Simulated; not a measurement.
A structure of ZrSe2 on ZrSe2 (ZrSe2 octahedral (1T); facing atoms over hollows or bridges) off equilibrium:

```
CELL_PARAMETERS angstrom
      3.75505     0.00000     0.00000
     -1.87752     3.25197     0.00000
      0.00000     0.00000    27.62000
ATOMIC_POSITIONS crystal
  Se 0.66667 0.33333 0.32585
  Zr 0.00000 0.00000 0.38306
  Se 0.33333 0.66667 0.44026
  Se 0.00000 0.50000 0.55974
  Zr 0.33333 0.16667 0.61694
  Se 0.66667 0.83333 0.67415
```

Calculation: PBE+D3(BJ) (plane waves to 420 eV, PAW). Spin–orbit coupling is left out. Its k-point mesh 9×9×1, Fermi–Dirac width 0.01 eV. A dipole correction is on.

Question: What forces act on the atoms (eV/Å, in the order given)?

Answer: 
```json
[
 {"atom": "Se1", "Fx": "0.009", "Fy": "0.005", "Fz": "-0.137"},
 {"atom": "Zr2", "Fx": "0.004", "Fy": "0.002", "Fz": "0.051"},
 {"atom": "Se3", "Fx": "0.037", "Fy": "0.021", "Fz": "0.120"},
 {"atom": "Se4", "Fx": "-0.037", "Fy": "-0.021", "Fz": "-0.120"},
 {"atom": "Zr5", "Fx": "-0.004", "Fy": "-0.002", "Fz": "-0.051"},
 {"atom": "Se6", "Fx": "-0.009", "Fy": "-0.005", "Fz": "0.138"}
]
```
